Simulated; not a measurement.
Consider ZrN in the rock salt structure (space group Fm-3m, No. 225; a = 4.595 Å; relaxed with 0.1 eV smearing).

(Cell as relaxed with PBE.)

Levels (PAW): PBE (420 eV, spin-orbit coupling left out); r2SCAN (500 eV, no spin-orbit coupling).

Each level relaxes its own structure.

| base | PBE | r2SCAN |
|---|---|---|
| volume per atom | 12.13 Å³ | 12.06 Å³ |
| lattice parameter a | 4.595 Å | 4.586 Å |
| band gap | zero | zero |

One thing is altered: an isotropic linear strain of +3.86 %, atoms relaxed at fixed cell.

```json
[
 {"quantity": "pressure", "PBE": "-22.1 GPa", "r2SCAN": "___"},
 {"quantity": "energy relative to the base (free energy F)", "PBE": "+111 meV/atom", "r2SCAN": "___"}
]
```

**Question.** Predict the r2SCAN column.

**Answer.** 
- pressure, r2SCAN: -23.3 GPa
- energy relative to the base (free energy F), r2SCAN: +117 meV/atom

PBE's pressure lies 1.26 GPa above r2SCAN's; PBE's energy relative to the base lies 5.5 meV/atom below r2SCAN's. Neither level is exact; r2SCAN is the comparison here, not a measurement.

No phonon test of stability was made. All final runs are without spin polarisation. An odd electron count without spin: ZrN.
